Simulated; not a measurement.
Take BN in the h-BN type structure (space group P6_3/mmc, No. 194; layered, stacked along the Cartesian z axis) as the base.

```
CELL_PARAMETERS angstrom
      2.50580     0.00000     0.00000
     -1.25290     2.17009     0.00000
      0.00000     0.00000     6.61621
ATOMIC_POSITIONS crystal
  B  0.33333 0.66667 0.25000
  B  0.66667 0.33333 0.75000
  N  0.33333 0.66667 0.75000
  N  0.66667 0.33333 0.25000
```

Cartesian axes are those of the cell as printed.

All numbers come from PBE-D3(BJ) (plane waves to 420 eV, PAW, scalar-relativistic without spin-orbit coupling), earlier PAW set.

One thing is altered: uniaxial strain ε_yy = −3.68 %, all other strain components held at zero, atoms relaxed at fixed cell.

Predict the stress tensor and what it implies for the stiffness.

Stress of the strained cell less that of the base (GPa, compression positive):
```
   8.93    0.00    0.00
   0.00   35.21    0.00
   0.00    0.00   -0.10
```

Then −Δσ_ii/ε with ε = -0.0368 gives secant stiffness values (nonlinear terms included at this strain): C22 ≈ 957 GPa and C12 ≈ 243 GPa.

As a check, the harmonic strain energy −½ V₀ Δσ:ε is 36 meV/atom; the computed energy rise is 35 meV/atom.

No phonon test of stability was made.

The program is a first-principles code.
